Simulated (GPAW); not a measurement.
A self-consistent single point of YbGe2Ru2 (I4/mmm, 5 atoms in the cell) with GPAW.

Level of theory: LDA (Perdew-Wang 92), GPAW PAW datasets LDA (gpaw-data 1.0.1) (plane waves; GPAW 25.7.0).

The change in words: lattice scaled by 0.98. Reference geometry:
```
Yb(GeRu)2
1.0
   -2.13849     2.13849     4.96124
    2.13849    -2.13849     4.96124
    2.13849     2.13849    -4.96124
Yb Ge Ru
1 2 2
Cartesian
  0.00000   0.00000   0.00000
  0.00000   0.00000   6.26237
  0.00000   0.00000   3.66011
  2.13849   0.00000   2.48062
  0.00000   2.13849   2.48062
```

Reference input (self-consistent single point, DFT LDA (Perdew-Wang 92), plane waves, GPAW PAW datasets LDA (gpaw-data 1.0.1)): mode = pw; ecut = 800 eV; xc = LDA; kpts = 6 6 6; mesh shift (steps) = 0 0 0; occupations.name = methfessel-paxton; occupations.width = 0.1 eV; occupations.order = 0; nbands = -13; convergence.forces = 0.001 eV/Å; symmetry.symmorphic = false; symmetry.tolerance = 0.0005. This run's input differs from it in these lines:

```diff
@@ -5,10 +5,10 @@
 atoms = Atoms(['Yb', 'Ge', 'Ge', 'Ru', 'Ru'],
-              cell=[[-2.138485, 2.138485, 4.961240],
-                    [2.138485, -2.138485, 4.961240],
-                    [2.138485, 2.138485, -4.961240]],
+              cell=[[-2.095715, 2.095715, 4.862015],
+                    [2.095715, -2.095715, 4.862015],
+                    [2.095715, 2.095715, -4.862015]],
               positions=[[0.000000, 0.000000, 0.000000],
-                         [0.000000, -0.000000, 6.262375],
-                         [0.000000, -0.000000, 3.660105],
-                         [2.138485, 0.000000, 2.480620],
-                         [0.000000, 2.138485, 2.480620]],
+                         [-0.000000, 0.000000, 6.137127],
+                         [-0.000000, 0.000000, 3.586903],
+                         [2.095715, 0.000000, 2.431008],
+                         [0.000000, 2.095715, 2.431008]],
               pbc=True)
```

The program printed (abridged):

```
     iter     time        total  log10-change:
                         energy   eigst   dens  force
iter:   1 --:--:--   -52.565872
iter:   2 --:--:--   -43.879185   -0.25  -1.02
iter:   3 --:--:--   -41.278436   -2.03  -1.31
iter:   4 --:--:--   -38.338585   -1.41  -1.38
iter:   5 --:--:--   -37.705418   -1.24  -1.47
   [... 4 lines left out ...]
iter:  10 --:--:--   -38.031232   -3.28  -1.54
iter:  11 --:--:--   -37.383273   -2.87  -1.67
iter:  12 --:--:--   -36.879585   -2.39  -1.87
iter:  13 --:--:--   -36.880926   -3.56  -2.33
iter:  14 --:--:--   -36.890979c  -3.85  -2.34
iter:  15 --:--:--   -37.081151   -2.44  -2.34
   [... lines left out ...]
iter:  25 --:--:--   -36.865605c  -5.39  -3.06
iter:  26 --:--:--   -36.862837c  -5.26  -3.11
iter:  27 --:--:--   -36.858585c  -4.49  -3.30
iter:  28 --:--:--   -36.868718c  -4.09  -3.01
iter:  29 --:--:--   -36.862875c  -5.00  -3.05
iter:  30 --:--:--   -36.861876c  -5.79  -3.54
iter:  31 --:--:--   -36.861785c  -7.03  -3.85
iter:  32 --:--:--   -36.860949c  -6.17  -3.90
iter:  33 --:--:--   -36.861210c  -7.04  -4.11c
iter:  34 --:--:--   -36.860962c  -6.94  -4.19c
iter:  35 --:--:--   -36.861087c  -7.08  -4.23c
iter:  36 --:--:--   -36.861058c  -7.75c -4.71c
iter:  37 --:--:--   -36.861076c  -8.82c -4.75c -3.70c
Converged after 37 iterations.

Dipole moment: (-0.000000, 0.000000, 0.000007) |e|*Ang

Energy contributions relative to reference atoms: (reference = -742632.895537)

Kinetic:         +1.703433
Potential:       -2.855204
External:        +0.000000
XC:             -35.577531
Entropy (-ST):   -0.025533
Local:           -0.119007
SIC:             +0.000000
--------------------------
Free energy:    -36.873842
Extrapolated:   -36.861076

Showing only first 2 kpts
 Kpt  Band  Eigenvalues  Occupancy
  0    30      9.90879    1.02056
  0    31      9.90879    1.02056
  0    32      9.96820    0.41536
  0    33     10.75405    0.00000

  1    30      9.78732    1.91876
  1    31      9.81600    1.81910
  1    32      9.82604    1.76831
  1    33     10.55642    0.00000

Fermi level: 9.91061

No gap
   [... lines left out ...]
Energy (eV): -36.861076

Forces in eV/Ang:
  0 Yb    0.00000    0.00000    0.00000
  1 Ge    0.00000    0.00000   -0.13564
  2 Ge    0.00000    0.00000    0.13564
  3 Ru    0.00000   -0.00000    0.00000
  4 Ru   -0.00000    0.00000    0.00000

Stress tensor:
     0.006869     0.000000    -0.000000
     0.000000     0.006869     0.000000
    -0.000000     0.000000    -0.001969
Stress (GPa, Voigt): [ 1.1005  1.1005 -0.3155  0.     -0.      0.    ]
```

The run converged in 37 iterations. GPAW prints stress with tension positive. Against the reference run the free energy drops by 33.7 meV/atom, the pressure goes from -9.10 to -0.63 GPa and the largest force goes from 0.429 to 0.136 eV/Å.

The starting cell comes from a database of computed structures (which also holds hypothetical and non-ambient phases and stackings), without a prior relaxation at this level. For this run, on top of that: lattice scaled by 0.98. Spin polarisation is off.

Cost on one core of a shared machine: roughly 10 min.
